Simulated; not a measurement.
Cubic perovskite TlCdF₃ was calculated with RPBE (plane waves, PAW).

Settings: plane-wave cutoff 520 eV, 8×8×8 k mesh, Fermi–Dirac smearing 0.01 eV, scalar-relativistic PAW data made under PBE.

Properties against volume:

```
V (Å³/atom)  P (GPa)  direct gap at Γ (eV)  smallest gap on the k mesh (eV)
-----------  -------  --------------------  -------------------------------
18.096          3.30                 6.041                            4.035
18.482          2.07                 5.836                            4.054
18.867          0.97                 5.639                            4.068
19.252          0.00                 5.450                            4.077
19.637         -0.86                 5.270                            4.080
20.022         -1.63                 5.097                            4.078
20.407         -2.32                 4.932                            4.072
```

The fundamental gap (4.08 eV at the equilibrium volume, with added k points) lies elsewhere than Γ–Γ.

Note: the cell is over a tenth larger than the published one: the level's own overestimate first of all, though another phase or state, or a fault of the published cell, is possible.

Spin–orbit coupling is not included; with these elements it can move the gap by several tenths of an eV or more.
